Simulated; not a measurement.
```xyz
52
Lattice="5.4678 -0.0019 -0.1561 -0.0028 5.4676 -0.1691 -0.8321 0.9265 29.0114" Properties=species:S:1:pos:R:3 pbc="T T T"
Si     0.4732     5.3685     2.4631
Si     3.1762     2.5944     2.3375
Si     2.2593     0.6436     1.2347
Si     4.0795     4.4808     1.1149
Si     3.2840     5.4225     4.9877
Si     0.5409     2.7082     5.3060
Si     4.6406     1.3779     3.7836
Si     1.8260     3.9454     3.7812
Si     0.6404     5.5326     7.8800
Si     3.3498     2.7797     7.8684
Si     1.9746     1.3457     6.5773
Si     4.6723     4.1444     6.4449
Si     3.4775     5.5910    10.5141
Si     0.6809     2.8994    10.6984
Si     4.7785     1.4809     9.2384
Si     2.0333     4.1902     9.2469
Si     0.8621     5.7588    13.3435
Si     3.4412     2.9301    13.3307
Si     2.1186     1.5465    11.9749
Si     4.8591     4.2997    11.9725
Si     4.1472     5.3268    15.8697
Si     0.2700     3.5776    15.9731
Si     4.9144     1.6554    14.6593
Si     2.2070     4.3822    14.7602
Zn     2.4387     4.3313    17.6819
Zn     0.1179     1.1639    17.8282
O      1.9586     0.7006    17.9780
O      0.5254     3.2716    17.6433
Zn    -0.3945     4.1967    19.3371
Zn     3.0547     1.4738    19.3579
O     -0.5633     0.7239    19.6566
O      3.2202     3.4724    19.2548
Zn     2.3813     4.2739    20.9155
Zn     0.4763     1.5297    21.1362
O      2.3278     0.8070    21.1340
O      0.5214     3.5415    20.9735
Zn    -0.2937     4.3354    22.6370
Zn     3.3220     1.5921    22.6301
O     -0.2873     0.8848    22.8924
O      3.3123     3.6005    22.5544
Zn     2.4752     4.3699    24.1951
Zn     0.6899     1.6859    24.4574
O      2.5215     0.9179    24.4010
O      0.6239     3.6727    24.2691
Zn    -0.1562     4.4581    25.9989
Zn     3.6701     1.8028    25.6691
O     -0.1067     0.9856    26.2393
O      3.4589     3.7077    25.8058
Zn     2.5334     4.2060    27.5342
Zn     0.6274     1.7474    27.9955
O      3.7173    -0.3013    28.7275
O      0.8338     3.5506    27.3488
```

The first 24 atoms are the substrate (Si), the rest the film (ZnO-wz).

Calculation: PBE (plane waves to 420 eV, PAW). Scalar-relativistic, without spin–orbit coupling; PBE gaps are too small against experiment. Its k-point mesh 4×4×1, Fermi–Dirac width 0.05 eV.

### Question
Describe the contacts at the interfaces, and give the slope of the mean potential energy in the substrate.

### Answer
A periodic stack without vacuum, wurtzite ZnO (1 1 0) on silicon (0 0 1) (film strained to the substrate, started from cuts of the bulks and a machine-learned relaxation; nearly gapless at this level, with 0.03 eV by band count on this mesh, less than the smearing width; slabs Si24 and Zn14O14, both on their formulas): substrate slab Si24, film Zn14O14, surface cells [[0, -1], [2, 1]] and [[0, 1], [-1, 0]], film strained by -3.7 and +3.3 %, outermost planes Si/Si and OZn/OZn as cut, which need not be the usual terminations.
| Property | Result |
|---|---|
| interface area | 29.9 Å² |
| period | 28.99 Å |
| heights between the nearest atoms of the two slabs at the two interfaces | 1.61 and 1.51 Å |
| Si–Zn contacts across the interfaces within 1.22 times the sum of covalent radii | 3, mean 2.54 Å |
| O–Si contacts across the interfaces within 1.22 times the sum of covalent radii | 2, mean 1.69 Å |
| spin-polarised check at this geometry | falls back to no moment |
| slope of the mean potential energy in the substrate | -3.9 MV/cm × e |
